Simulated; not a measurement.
Consider Co in the hcp (Mg type) structure (space group P6_3/mmc, No. 194; a = 2.494 Å, c = 4.037 Å; ferromagnetic; relaxed with 0.1 eV smearing). Axes: x lies along a and z along c of the hexagonal cell.

The values are results of PBE (PAW; 420 eV plane waves; no spin-orbit coupling), earlier PAW set, not measurements.

For the base:

| Property | Result |
|---|---|
| Pressure | 0.0 GPa |

The change: the cell is compressed by 1.33 % along x with no lateral relaxation, atoms relaxed at fixed cell.

**Question.** Predict the new pressure and energy relative to the base.

**Answer.** The pressure (mean of the normal stresses, compression positive) goes from zero to 3.0 GPa; the energy grows by 2.2 meV/atom.

Other magnetic orders, which the real material may have, were not ruled out. The cells carry an imposed strain or load. Whether these cells are dynamically stable was not tested.
